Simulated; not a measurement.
Start of a relaxation of (GaN)6/(VN)6 rock salt (001) superlattice on GaN (GaN held in this type, which need not be the stable form):

```
CELL_PARAMETERS angstrom
      3.01810     0.00000     0.00000
      0.00000     3.01810     0.00000
      0.00000     0.00000    24.89558
ATOMIC_POSITIONS crystal
  Ga 0.00000 0.00000 0.00000
  N  0.50000 0.50000 0.00000
  Ga 0.50000 0.50000 0.08572
  N  0.00000 0.00000 0.08572
  Ga 0.00000 0.00000 0.17144
  N  0.50000 0.50000 0.17144
  Ga 0.50000 0.50000 0.25717
  N  0.00000 0.00000 0.25717
  Ga 0.00000 0.00000 0.34289
  N  0.50000 0.50000 0.34289
  Ga 0.50000 0.50000 0.42861
  N  0.00000 0.00000 0.42861
  V  0.00000 0.00000 0.51194
  N  0.50000 0.50000 0.51194
  V  0.50000 0.50000 0.59289
  N  0.00000 0.00000 0.59289
  V  0.00000 0.00000 0.67383
  N  0.50000 0.50000 0.67383
  V  0.50000 0.50000 0.75478
  N  0.00000 0.00000 0.75478
  V  0.00000 0.00000 0.83572
  N  0.50000 0.50000 0.83572
  V  0.50000 0.50000 0.91667
  N  0.00000 0.00000 0.91667
```

Method: PBE (plane waves to 420 eV, PAW). Spin–orbit coupling is left out; the runs are not spin-polarised. Its k-point mesh 12×12×2, Fermi–Dirac width 0.05 eV.

Held fixed: cell quantities a, b, angles; free forces relaxed under 0.02 eV/Å.

Q: What does it relax into, and how much energy is released?

A: The energy falls by 0.345 eV, and the end has space group P4/nmm, which the start had and the run cannot lower.

```
CELL_PARAMETERS angstrom
      3.01810     0.00000     0.00000
      0.00000     3.01810     0.00000
      0.00000     0.00000    25.18030
ATOMIC_POSITIONS crystal
  Ga 0.00000 0.00000 0.00276
  N  0.50000 0.50000 0.00123
  Ga 0.50000 0.50000 0.08694
  N  0.00000 0.00000 0.08688
  Ga 0.00000 0.00000 0.17195
  N  0.50000 0.50000 0.17170
  Ga 0.50000 0.50000 0.25666
  N  0.00000 0.00000 0.25691
  Ga 0.00000 0.00000 0.34167
  N  0.50000 0.50000 0.34173
  Ga 0.50000 0.50000 0.42586
  N  0.00000 0.00000 0.42739
  V  0.00000 0.00000 0.51630
  N  0.50000 0.50000 0.50973
  V  0.50000 0.50000 0.59089
  N  0.00000 0.00000 0.59448
  V  0.00000 0.00000 0.67545
  N  0.50000 0.50000 0.67324
  V  0.50000 0.50000 0.75317
  N  0.00000 0.00000 0.75537
  V  0.00000 0.00000 0.83772
  N  0.50000 0.50000 0.83413
  V  0.50000 0.50000 0.91231
  N  0.00000 0.00000 0.91889
```
